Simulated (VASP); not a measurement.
## Al: energy against volume

Al (fcc, Fm-3m, 16.139 Å³/atom and stress up to 0.27 GPa in the relaxed cell, cube axes along x, y and z) under an equal strain ε along all three axes. PBEsol in VASP (plane waves, PAW), 480 eV, 18×18×18 Γ-centred mesh, Methfessel-Paxton smearing 0.10 eV.

Here V stands for volume and E for E less E0.

```
volume (Å³/atom)  E less E0 (meV/atom)  pressure (GPa)
----------------  --------------------  --------------
14.730                               ?               ?
15.190                           17.43            5.96
15.424                            9.90            4.37
15.660                            4.56            2.89
15.898                            1.31            1.53
16.139                            0.00            0.27
16.382                            0.48           -0.89
16.628                            2.66           -1.98
16.876                            6.47           -3.01
17.127                           11.89           -3.98
```

Taking the third-order Birch-Murnaghan form, a cubic in V^(-2/3) for E over the 9 complete rows: With u = V^(-2/3) - 0.157, the rows have u = 0.006040, 0.004387, 0.002762, 0.001163, -0.000415, -0.001968, -0.003501, -0.005008, -0.006497. Least squares gives E = 0.145 + 568.2·u + 372616·u² + 1136395·u³. Residuals (row less fit): 0.009, -0.005, -0.021, -0.002, 0.027, 0.019, -0.014, -0.032, 0.020; standard error 0.025 (degrees of freedom: 5). Its minimum lies at u = -0.000765, so V0 = (0.156235)^(-3/2) = 16.19. There d²E/du² = 740000 and d³E/du³ = 6818000, so B0 = (4/9) × 16.19^(-7/3) × 740000 × 0.160218 = 79.4 GPa (the last factor turns the table's units into GPa).

Predict the withheld E at V = 14.730 from the fit, and compare with the calculation.

u = 0.009417, so E = 0.145 + 568.2 × 0.009417 + 372616 × 0.009417² + 1136395 × 0.009417³ = 39.488 meV/atom. The calculation gives 39.48 meV/atom, 0.008 meV/atom below the prediction (0.0 % of the range of E in the table). The row lies outside the fitted rows, so this is an extrapolation. From the scatter of the fitted rows alone, a prediction at this place has a standard error of 0.122 meV/atom, so the miss is 0.1 times that.

In a metal these values are sensitive to mesh and smearing; energies are taken to zero smearing, stresses follow the free energy. Other structures, which can take over under pressure, weren't tried. The same form fitted to the pressure column gives B0' = 4.6. Rows are the converged runs of the series near zero and its far end; series whose fitted rows scatter by over a few per cent of the range, as at a crossing or softening among them, aren't shown in this form.
